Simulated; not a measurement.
```xyz
32
Lattice="-6.0211 6.0237 6.0250 6.0204 -6.0176 6.0182 6.0224 6.0189 -6.0189" Properties=species:S:1:pos:R:3 pbc="T T T"
Ga     6.0890     3.0534    -3.0205
In     6.0252     0.0537     0.0451
Ga     5.9756    -3.0008     3.0812
In     3.0108     6.0234    -3.0595
Ga     0.0090    -0.0158     0.0086
In     3.0175     2.9559    -0.0051
Ga     3.0263    -0.0599     2.9989
Ga     6.0055     3.0231     2.9971
Ga     3.0187    -2.9969     5.9845
In    -0.0539     6.0263    -0.0503
In    -0.0005     2.9498     2.9581
In     3.0576     6.0711     3.0723
In     0.0510    -0.0411     6.0254
In     3.0535     3.0142     6.0250
In    -3.0648     6.0338     3.0137
In    -3.0608     3.0611     6.0704
As     1.6076    -1.5667     4.4505
As     7.5473     1.6834     1.4980
As     1.4557     4.4517    -1.5662
As    -1.5322     1.4974     4.5586
As     1.5373     1.3078     1.4917
As     4.5590     4.4562     1.5711
As     4.4858     1.5040     4.3403
As    -4.6775     4.5211     4.5195
As    -1.6038     4.4582     1.4311
As     1.4247     7.5581     1.5749
As     1.4878     4.5198     4.5223
As     4.5935    -4.4521     4.6404
As     1.4087     1.6171     7.6000
As     4.6708     4.5195    -4.5178
As     4.6065     1.5776    -1.6116
As     4.5297    -1.5043     1.6436
```

The mixing enthalpy is taken against the end members in the zinc blende type, relaxed in the same cell and mesh.

All values below come from PBE (plane waves to 420 eV, PAW). Scalar-relativistic, without spin–orbit coupling; PBE gaps are too small against experiment. Its k-point mesh 3×3×3, Fermi–Dirac width 0.01 eV.

Problem. Give the composition and order of this alloy cell, and its volume, bond lengths, mixing enthalpy and gap.

Solution. A 32-atom cell of (Ga,In)As started in the zinc blende structure, site fractions Ga 0.375, In 0.625, short-range order -0.07 among the nearest mixed sites of the first mixed sublattice (0 is random, a negative value favours unlike neighbours), space group P1 at the end.
volume per atom: 27.29 Å³
As–In bonds (within 1.22 times the sum of covalent radii): 2.665 Å on average, from 2.641 to 2.689 (40)
As–Ga bonds (within 1.22 times the sum of covalent radii): 2.518 Å on average, from 2.483 to 2.547 (24)
mixing enthalpy per site of the mixed sublattice: 28 meV
departure of the mean lattice parameter from Vegard's line: under 0.15 %, inside the noise of the relaxations
PBE gap over the mesh and listed points off it: closed or nearly so
